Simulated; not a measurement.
This concerns the energy of one form of SiC over another. The value is E(A) − E(B), in meV per atom.

A: SiC (3C, zinc blende, F-43m), 2 atoms in the cell, k-point mesh 14×14×14 on the run's own vectors.
```
CSi
1.0
    0.00000     2.18969     2.18969
    2.18969     0.00000     2.18969
    2.18969     2.18969     0.00000
Si C
1 1
Direct
  0.00000   0.00000   0.00000
  0.25000   0.25000   0.25000
```

B: SiC (rock salt, Fm-3m), 2 atoms in the cell; this is a structure built by hand that this text hasn't matched to a measured one, k-point mesh 14×14×14 on the run's own vectors.
```xyz
2
Lattice="0.0000 2.0276 2.0276 2.0276 0.0000 2.0276 2.0276 2.0276 0.0000" Properties=species:S:1:pos:R:3 pbc="T T T"
Si     0.0000     0.0000     0.0000
C      2.0276     2.0276     2.0276
```

All numbers come from an electronic-structure code, plane waves with PAW, its PAW set soft_1, cutoff 420 eV, 500 eV for r2SCAN. The structures are at rest with PBE; other levels are single points on them. Neutral cells; Fermi-Dirac smearing of at most 0.05 eV in the solids, energies taken to zero width. The lattices are those relaxed with PBE, so at other levels the solids can be strained, which adds to the spread. A dispersion term (D3(BJ), or D4 for r2SCAN) was computed beside these levels and is taken off wherever the name lacks it. Nuclei at rest; no vibrational terms. No phonons were computed, so the higher form may be unstable once its symmetry is let go.

Estimate the value that PBE returns for this input.

-738 meV/atom for A less B, so SiC (3C, zinc blende, F-43m) (A) lies lower.

How does the value move with the functional?


| Level | value (meV/atom) | less PBE |
|---|---|---|
| r2SCAN | -825 | -87 |

The levels span 87 meV/atom, from r2SCAN (-825) to PBE (-738).
